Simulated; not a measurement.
Phonon-limited resistivity of LaSb (Fm-3m) against temperature in μΩ·cm, PBEsol, DFPT electron-phonon coupling, linearised Boltzmann equation run with an electronic-structure code, harmonic crystal at a fixed cell.

| T | ρ |
|---|---|
| 50 K | 2.7 |
| 77 K | 7.0 |
| 100 K | 10.9 |
| 150 K | 19.0 |
| 200 K | 27 |
| 250 K | 34 |
| 273 K | [?] |
| 300 K | [?] |
| 350 K | 48 |
| 400 K | 55 |
| 500 K | [?] |
| 600 K | 82 |

Some entries are withheld; supply them.


- 273 K, ρ: 37
- 300 K, ρ: 41
- 500 K, ρ: 69

A metal at this level (no band gap). Only scattering by harmonic phonons is included (no impurities, grain boundaries, electron-electron scattering or thermal expansion). Spin-orbit coupling is left out. Values near or above 100 μΩ·cm, or paths under about 2 nm, lie near resistivity saturation, where the Boltzmann equation overshoots. Few carriers conduct, so the values hang on small band overlaps. The run warned that the eigensolver left some states short of its tolerance. Halving the electron mesh (24x24x24) moves the resistivity by up to 12 %. Smearing 0.20 eV; phonons on a 4x4x4 q mesh, which this run doesn't test and which matters most at low temperature.

Formula and space group known from diffraction (Crystallography Open Database), not checked to be the room-temperature form: LaSb (Fm-3m).
